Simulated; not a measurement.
The parent structure is RhSi (space group Pnma, No. 62; a = 5.5827 Å, b = 3.1058 Å, c = 6.4203 Å; a cell from a computed database, its experimental status unchecked). Axes: x, y, z lie along a, b, c of the conventional cell.

Structures relaxed with PBE, PAW, 420 eV (no spin-orbit coupling).

Base:

Simulated powder pattern, Cu Kα1, λ = 1.54056 Å (kinematic, ideal powder, no thermal factors, no anomalous dispersion; the 14 strongest lines at most, above 2 %, up to 2θ = 90°):

| 2θ (°) | I/Imax (%) | hkl |
|---|---|---|
| 21.07 | 14 | (101) |
| 27.77 | 38 | (002) |
| 31.98 | 100 | (011) |
| 32.04 | 45 | (200) |
| 42.90 | 54 | (202) |
| 43.63 | 44 | (112) |
| 45.35 | 34 | (103) |
| 45.90 | 99 | (211) |
| 51.84 | 24 | (013) |
| 59.47 | 17 | (020) |
| 67.77 | 19 | (114) |
| 76.09 | 19 | (222) |
| 76.17 | 19 | (411) |
| 85.77 | 21 | (314) |

Now apply this change: compressive biaxial strain of 4.55 % in the plane normal to [001], as in epitaxy on a mismatched substrate; the out-of-plane cell vector and the atoms relax.

After the change:

Simulated powder pattern, Cu Kα1, λ = 1.54056 Å (kinematic, ideal powder, no thermal factors, no anomalous dispersion; the 14 strongest lines at most, above 2 %, up to 2θ = 90°):

```tsv
2θ (°)	I/Imax (%)	hkl
21.29	13	(101)
26.59	44	(002)
33.02	100	(011)
33.61	41	(200)
43.36	58	(202)
43.93	39	(103)
44.16	42	(112)
47.83	93	(211)
51.17	27	(013)
62.62	25	(020)
66.42	21	(114)
79.23	19	(222)
80.22	17	(411)
86.23	21	(314)
```

The indices refer to the base's conventional cell; one index is shown for lines that coincide.

Stability against distortions was not tested. The final runs are not spin-polarised.
